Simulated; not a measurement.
A thermal frame of Ta (bcc), cell Ta54, started from the crystal, held near 2 GPa [in the run: it stayed crystalline; mean temperature 292 K (target 300 K); density 16.48 g/cm³], from MD with PBE at 300 K. All values below come from PBE (plane waves, PAW).

```yaml
plane_wave_cutoff: 420 eV
k-points: one point, (1/4, 1/4, 1/4)
Fermi-Dirac width: 0.086 eV
spin: not polarised; no spin-orbit coupling
```

A check of the k-sampling: on the last frame of the same run a denser mesh moved the PBE forces by 0.065 eV/Å rms, the static pressure by -0.16 GPa and the free energy by 12 meV/atom.

```xyz
54
Lattice="9.9483 0.0000 0.0000 0.0000 9.9483 0.0000 0.0000 0.0000 9.9483" Properties=species:S:1:pos:R:3:forces:R:3 pbc="T T T"
Ta   -0.0891    0.1065   -0.2119   0.252  -0.197  -0.113
Ta    1.5673    1.7254    1.4225   0.463  -0.150   0.092
Ta   -0.0873    0.0502    3.1480   0.418   0.127  -0.674
Ta    1.5864    1.7763    4.7992  -0.115  -0.332  -0.636
Ta   -0.1175    0.1215    6.4919   0.472   0.022  -0.305
Ta    1.5992    1.8790    8.0290   0.186  -0.847   0.471
Ta   -0.0593    3.4420   -0.1459   0.090  -0.066  -0.306
Ta    1.5684    5.0930    1.5463   0.440   0.035  -0.722
Ta   -0.0686    3.3925    3.0888   0.450   0.397   0.528
Ta    1.5456    5.1236    4.6834   0.446  -0.352   0.608
Ta   -0.0104    3.3616    6.3895  -0.338   0.935   0.420
Ta    1.6617    5.0080    8.2015  -0.350   0.644  -0.718
Ta   -0.0627    6.7298   -0.1734   0.212   0.145  -0.068
Ta    1.5636    8.3419    1.4796   0.317   0.426  -0.340
Ta   -0.1426    6.7813    3.1041   0.294  -0.522   0.291
Ta    1.4651    8.3998    4.8368   0.952  -0.026  -0.526
Ta    0.0154    6.7699    6.5254  -0.555  -0.435  -0.455
Ta    1.6503    8.3941    8.0630  -0.368   0.155   0.437
Ta    3.1905    0.1281   -0.3177   0.513  -0.007   0.939
Ta    4.9513    1.7741    1.4882  -0.240  -0.371  -0.274
Ta    3.2572   -0.0048    3.1643  -0.035   0.795  -0.442
Ta    5.0432    1.7591    4.7669  -1.422  -0.098  -0.140
Ta    3.1879    0.1760    6.3327   0.772  -0.565   0.628
Ta    4.9646    1.7489    8.0191  -0.190  -0.012   0.443
Ta    3.3398    3.3756   -0.1793  -0.240   0.179   0.154
Ta    4.9236    5.0436    1.5667   0.194  -0.031  -0.803
Ta    3.2042    3.3626    3.0567   0.637   0.287   0.553
Ta    4.8483    5.1394    4.7499   0.355  -0.703  -0.156
Ta    3.2770    3.4300    6.3860   0.033   0.120   0.053
Ta    4.9682    5.0014    8.0608  -0.745   0.426   0.128
Ta    3.3152    6.7065   -0.2062  -0.126   0.152   0.035
Ta    5.0109    8.3331    1.4039  -0.854   0.794   0.050
Ta    3.3155    6.7752    3.0802  -0.856  -0.093   0.037
Ta    4.9288    8.3764    4.7169   0.039   0.141   0.759
Ta    3.1811    6.7550    6.4077   0.660  -0.250   0.281
Ta    4.9554    8.5196    8.0661  -0.717  -0.896  -0.261
Ta    6.6340    0.1277   -0.2290  -0.216   0.077   0.288
Ta    8.3160    1.8235    1.4856  -0.678  -0.911  -0.137
Ta    6.5775    0.0862    3.1703  -0.053   0.134  -0.831
Ta    8.3296    1.7261    4.6834  -0.993   0.289   1.111
Ta    6.6562    0.0961    6.4168  -0.509   0.137  -0.243
Ta    8.2083    1.8264    8.0655   0.577  -0.411   0.432
Ta    6.6586    3.4020   -0.1501  -0.676   0.223  -0.362
Ta    8.2561    5.0615    1.5005  -0.247   0.286  -0.395
Ta    6.6331    3.3883    3.1707  -0.243   0.460  -0.352
Ta    8.2366    5.0682    4.8934   0.313   0.118  -0.788
Ta    6.5468    3.4063    6.4325   0.516   0.378  -0.250
Ta    8.3015    5.0922    8.0907  -0.514  -0.289  -0.175
Ta    6.5106    6.7401   -0.3169   0.576  -0.366   0.844
Ta    8.1425    8.3490    1.4903   0.797   0.543  -0.728
Ta    6.6057    6.7770    3.0972  -0.570  -0.959   0.555
Ta    8.1953    8.3893    4.7702   0.392  -0.184   0.438
Ta    6.5086    6.6549    6.3908   0.361   0.889   0.607
Ta    8.2000    8.3898    8.0983   0.125  -0.241   0.022
```

```
Quantity                                                                                   Result
---------------------------------------------------------------------------  --------------------
free energy on this k-sampling (the code's own zero, frozen cores included)          -536341.2 eV
static pressure (no kinetic part)                                                        1.65 GPa
rms force component                                                                    0.486 eV/Å
largest force                                                                1.52 eV/Å on atom 40
```
